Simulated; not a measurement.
Response to strain in BeS

The reference is BeS in the zinc blende structure (space group F-43m, No. 216).

```
CELL_PARAMETERS angstrom
      0.00000     2.43806     2.43806
      2.43806     0.00000     2.43806
      2.43806     2.43806     0.00000
ATOMIC_POSITIONS crystal
  Be 0.00000 0.00000 0.00000
  S  0.25000 0.25000 0.25000
```

Cartesian axes are those of the cell as printed.

Strains are applied to the cell and any free atomic positions relax; under biaxial strain the out-of-plane vector relaxes too.

All numbers come from PBE (PAW, no SOC).

```tsv
case	out-of-plane strain	gap character	band gap
base	–	–	3.15 eV
biaxial strain −3.00 %, plane normal [001], relaxed out of plane	+2.26 %	indirect, Γ → X	2.82 eV
biaxial strain −2.50 %, plane normal [001], relaxed out of plane	+1.89 %	indirect, Γ → X	2.88 eV
biaxial strain −2.00 %, plane normal [001], relaxed out of plane	+1.52 %	indirect, Γ → X	2.93 eV
biaxial strain −0.50 %, plane normal [001], relaxed out of plane	+0.38 %	indirect, Γ → X	3.09 eV
biaxial strain +0.50 %, plane normal [001], relaxed out of plane	(withheld)	indirect, Γ → M	(withheld)
biaxial strain +1.00 %, plane normal [001], relaxed out of plane	-0.78 %	indirect, Γ → M	3.02 eV
biaxial strain +2.00 %, plane normal [001], relaxed out of plane	-1.57 %	indirect, Γ → M	2.91 eV
biaxial strain +2.50 %, plane normal [001], relaxed out of plane	-1.97 %	indirect, Γ → M	2.86 eV
biaxial strain +3.00 %, plane normal [001], relaxed out of plane	-2.38 %	indirect, Γ → M	2.81 eV
```

Question: Fill in the withheld entries from the trend.

Answer: 
- biaxial strain +0.50 %, plane normal [001], relaxed out of plane, out-of-plane strain: -0.39 %
- biaxial strain +0.50 %, plane normal [001], relaxed out of plane, band gap: 3.08 eV

Whether these cells are dynamically stable was not tested. k-point labels follow each cell's own Brillouin zone.
